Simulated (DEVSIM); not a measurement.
Device: Pt/Ta2O5/n-Si capacitor, at 300 K.

```csv
layer (left to right),material,thickness (nm),Nd (cm⁻³)
1,Ta2O5,5.10,-
2,Si,2800,4.2e16
```

Metal gate on the left, work function 5.6 eV. Fixed charge at the semiconductor interface -1.1e11 cm⁻² (in units of +e); no interface traps.

Constants are typed, rounded textbook-type inputs, not results; the design itself was drawn at random and stands for no fabricated device. Values at 300 K; Nc and Nv go as T^1.5, mobilities as T to minus their exponent, the gap by Varshni's rule with the affinity fixed.

| parameter | Ta2O5 | Si |
|---|---|---|
| gap (eV) | 4.4 | 1.124 |
| affinity (eV) | 3.3 | 4.05 |
| permittivity | 24 | 11.7 |
| Nc (cm⁻³) | - | 2.86e19 |
| Nv (cm⁻³) | - | 3.1e19 |
| Varshni α (eV/K) | - | 0.000473 |
| Varshni β (K) | - | 636 |

Model (solved in DEVSIM): 1D Poisson equation in equilibrium, Boltzmann statistics, complete ionisation; no quantum confinement or tunnelling. Metal contacts follow the ideal Schottky-Mott rule: no Fermi-level pinning, no interface dipoles.

The temperature was swept, all else fixed.

| temperature (K) | minimum of the low-frequency capacitance (μF/cm²) | threshold voltage (band bending 2φF) (V) | flat-band voltage (V) |
|---|---|---|---|
| 250 | 0.0685 | 0.53 | 1.42 |
| 300 | 0.0733 | 0.58 | 1.39 |
| 350 | 0.0813 | 0.63 | 1.35 |
| 400 | 0.0878 | 0.68 | 1.31 |
| 450 | 0.103 | 0.73 | 1.28 |
| 500 | 0.116 | 0.79 | 1.24 |

From the first row to the last the minimum of the low-frequency capacitance goes from 0.0685 to 0.116. From the first row to the last the threshold voltage (band bending 2φF) goes from 0.53 to 0.79.
